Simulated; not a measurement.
Structure of amorphous Al₂₈O₄₄Ti (periodic cell):

```xyz
73
Lattice="9.0634 -0.4078 0.1218 -0.4078 9.0763 -0.0958 0.1218 -0.0958 9.8325" Properties=species:S:1:pos:R:3 pbc="T T T"
Al     8.7867     0.5633     9.8689
Al     8.7685     3.4141     1.4770
Al     5.0120     5.7807     0.6696
Al     8.1869     1.6291     6.8016
Al     1.3338     8.0224     1.0066
Al     2.4097     8.3299     3.6349
Al     3.0951     8.5955     7.9439
Al     2.0451     1.5825     2.3142
Al     8.2308     4.9227     6.1006
Al     6.5971     3.9424     8.7189
Al     5.4766     8.2131     2.8558
Al     6.6517     4.9181     3.2455
Al     0.3509     3.9354     8.5857
Al     7.0029     7.7217     4.9618
Al     5.3738     2.6144     1.7610
Al     3.8751     7.0578     5.6751
Al     8.0864     6.3558     9.0907
Al     3.3827     1.7380     5.2440
Al     0.4009     6.1381     3.6681
Al     5.0117     1.8834     8.1786
Al     2.9465     3.5328     0.2669
Al     6.3118     8.5567     7.6864
Al     5.1526     4.0260     5.7057
Al     4.0727     8.8376     0.7185
Al     2.1530     4.5397     6.0442
Al     0.3985     7.9941     6.2849
Al     2.3925     6.1637     8.8228
Al     2.0599     1.6671     7.5938
O      7.5162     8.1903     9.0631
O      5.6647     7.5888     6.2638
O      1.9646     7.6170     5.2887
O      5.5895     2.8045     9.7413
O      5.3343     3.5632     7.4016
O      1.7376    -0.1000     7.6611
O      2.1728     2.7511     6.1658
O      1.6713     4.8527     7.7556
O      6.3332     6.7045     3.5269
O      8.5697     6.2200     7.3516
O      4.9342     7.3965     1.3188
O      8.4181     4.8423     2.6627
O      8.3406     2.1597     5.1644
O      4.6339     2.7324     4.6867
O      5.4901     0.7635     1.9217
O      0.3491     2.0629     8.1761
O      8.0701     3.5825     7.3597
O      0.7557     5.0180     5.0583
O      6.6582     1.2528     7.5469
O      8.4031    -0.2842     6.4395
O      5.4350     4.6253     1.9278
O      8.1332     4.2401     9.7451
O      7.2747    -0.0041     3.8284
O      8.5127     6.7335     4.9453
O      3.0537     0.0007     1.9861
O      0.6004     2.6759     2.6691
O      1.1948     3.8102     0.3047
O      3.3063     6.9443     7.4068
O      3.2110     2.1787     8.8298
O      3.7471     5.2142     5.5200
O      4.1076     8.0028     4.0720
O      2.8201     7.8122     9.6310
O      0.6770     6.7483     9.6943
O      3.5622     5.1448     9.8124
O      6.7094     4.6934     5.1410
O      0.8858     0.5208     1.0096
O      3.8877     0.8985     6.7951
O      3.4041     2.6885     1.7545
O      5.0841     0.0434     8.8836
O      2.3044     0.9711     4.0726
O      6.3165     5.7338     9.1254
O      1.3802     7.1619     2.6491
O      6.7397     2.9502     3.0100
O      7.9014     1.9101     0.9326
Ti     7.9822     1.7102     3.5176
```

Method: PBE, scalar-relativistic without spin-orbit coupling (plane waves to 420 eV, PAW).

Preparation: random packing, a CHGNet melt and quench, and a DFT relaxation. O atoms were pushed apart under 1.9 Å during the dynamics, to hinder bonds among them. The hot cell started wider than the set density and was brought back towards it in steps. It is the lowest in DFT energy of 2 quenches. It is a model cell: composition and starting density were chosen by hand, and all elements were melted together. No dispersion term was used. Its density started from a set value of 3.12 and ended at 3.10 g/cm³. The quench (nominally 410 K/ps over its main leg) was far faster than any real one, so the model tends to hold more defects than a real film. One small periodic cell is one sample of the glass; other quenches scatter about these values. Volume and shape were free in the relaxation.

Bonds are counted up to Al-Al 2.66 Å, Al-O 2.32 Å, Al-Ti 2.89 Å, O-O 1.58 Å, O-Ti 2.49 Å, Ti-Ti 3.12 Å. Two cations that share two anions don't count as bonded, nor two that share one unless they lie closer than Al-Al 2.59 Å, Al-Ti 2.81 Å, Ti-Ti 3.04 Å.

**Question.** Give the coordination numbers, mean bond lengths and angles.

**Answer.** 
The mean coordination of Al by anions comes out as 4.79 (7 with 4, 20 with 5, 1 with 6); 1 close contacts or bonds to cations besides. The mean coordination of O is 3.14 (3 with 2, 32 with 3, 9 with 4). The mean coordination of Ti by anions is 4.00 (1 with 4); 1 close contacts or bonds to cations besides and the mean Al-O bond is 1.867 Å (spread 0.092 Å, 134 counted). The mean O-Ti bond is 1.842 Å (spread 0.064 Å, 4 counted) and the bond angle at Al is mean 106.6°, spread 24.7°. The bond angle at O is mean 114.7°, spread 16.9° and the bond angle at Ti is mean 102.1°, spread 27.6°. These angles count the one close Al-Ti contact as a bond, so the values at Ti aren't those of O-Ti-O angles alone.

**Question.** List the pairs of like atoms that count as bonded by the rules above.

**Answer.** There are none by these rules.
